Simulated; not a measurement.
Starting geometry of a relaxation of a model of amorphous Ga24O38Sn, as a machine-learned potential (CHGNet) left it. It is a model cell: composition and starting density were chosen by hand, and all elements were melted together.

```
CELL_PARAMETERS angstrom
      9.23624     0.00000     0.00000
      0.00000     9.23624     0.00000
      0.00000     0.00000     9.23624
ATOMIC_POSITIONS crystal
  Ga 0.53851 0.22544 0.54835
  Ga 0.69248 0.88495 0.99764
  Ga 0.97639 0.04177 0.54659
  Ga 0.80965 0.37979 0.66632
  Ga 0.88719 0.09732 0.84500
  Ga 0.43699 0.20097 0.20037
  Ga 0.06191 0.70030 0.97464
  Ga 0.78828 0.23475 0.30962
  Ga 0.68320 0.63205 0.48539
  Ga 0.14017 0.01583 0.08412
  Ga 0.17813 0.71377 0.57773
  Ga 0.29394 0.46651 0.00951
  Ga 0.35921 0.12068 0.83505
  Ga 0.95726 0.34606 0.03863
  Ga 0.58210 0.81472 0.28462
  Ga 0.29459 0.02314 0.42740
  Ga 0.50756 0.85214 0.63614
  Ga 0.99950 0.51389 0.36033
  Ga 0.92212 0.84648 0.29965
  Ga 0.45678 0.49462 0.73056
  Ga 0.38720 0.81945 0.96606
  Ga 0.87637 0.75352 0.73882
  Ga 0.37022 0.50672 0.35794
  Ga 0.62365 0.29226 0.96204
  O  0.24752 0.28758 0.82263
  O  0.84414 0.74697 0.93666
  O  0.85150 0.64806 0.35125
  O  0.64348 0.84433 0.47862
  O  0.08424 0.49189 0.00066
  O  0.49759 0.88260 0.11916
  O  0.48108 0.47455 0.93174
  O  0.75400 0.87100 0.19364
  O  0.48008 0.11006 0.38461
  O  0.94228 0.21620 0.69224
  O  0.25464 0.07898 0.23344
  O  0.33462 0.38676 0.19774
  O  0.25344 0.96820 0.91892
  O  0.46910 0.06817 0.67281
  O  0.25282 0.54421 0.69024
  O  0.93846 0.36042 0.23939
  O  0.88902 0.06820 0.36561
  O  0.18804 0.59619 0.39111
  O  0.99562 0.42508 0.53997
  O  0.86687 0.95189 0.69743
  O  0.64101 0.26948 0.17679
  O  0.32628 0.85121 0.53278
  O  0.59952 0.33451 0.72305
  O  0.71570 0.07836 0.93840
  O  0.79889 0.59004 0.65128
  O  0.80758 0.36775 0.90796
  O  0.54432 0.82575 0.84072
  O  0.16602 0.13135 0.54041
  O  0.26916 0.67364 0.01335
  O  0.37869 0.36405 0.51218
  O  0.53963 0.61431 0.32108
  O  0.05356 0.84127 0.13433
  O  0.07493 0.73786 0.76316
  O  0.71491 0.31380 0.48112
  O  0.45539 0.18089 0.99798
  O  0.04211 0.85372 0.47125
  O  0.01253 0.14997 0.00174
  O  0.51872 0.63792 0.61370
  Sn 0.17401 0.34081 0.62620
```

Level of theory: PBE, scalar-relativistic without spin-orbit coupling (plane waves to 420 eV, PAW). Sampling: the zone centre alone; Fermi-Dirac width 0.02 eV; no spin polarisation. The cell may change its volume and shape.

Cut-offs for bonds: Ga-Ga 2.68 Å, Ga-O 2.40 Å, Ga-Sn 2.87 Å, O-O 1.58 Å, O-Sn 2.46 Å, Sn-Sn 3.06 Å. Two cations that share two anions don't count as bonded, nor two that share one unless they lie closer than Ga-Ga 2.61 Å, Ga-Sn 2.79 Å, Sn-Sn 2.97 Å.

Question: What does the relaxation do?

Answer: The energy falls by 15 meV/atom in 34 steps, and the largest force component goes from 0.34 to 0.027 eV/Å. The run converged. The volume changes by +0.6 %, to 792.4 Å³ (the energy change holds a step of up to some meV/atom where a fresh plane-wave basis is taken at the new cell). Stress components of up to 0.1 GPa stay. Mean coordination at one set of cut-offs (metal atoms count anions alone where O, N, F or Cl are present): Ga 4.54 to 4.50, O 3.00 to 2.97, Sn 5.00 to 5.00.

Question: Which 6 atoms move most, and how (Å, apart from the cell's own change and a common shift)?

Answer: 
```json
[
 {"atom": "Ga15", "dx": "0.58", "dy": "1.39", "dz": "0.31"},
 {"atom": "O41", "dx": "-0.90", "dy": "0.32", "dz": "0.36"},
 {"atom": "Ga16", "dx": "-0.67", "dy": "-0.33", "dz": "-0.03"},
 {"atom": "O60", "dx": "-0.04", "dy": "0.48", "dz": "-0.45"},
 {"atom": "O32", "dx": "0.35", "dy": "0.44", "dz": "-0.04"},
 {"atom": "O58", "dx": "-0.19", "dy": "0.49", "dz": "0.01"}
]
```
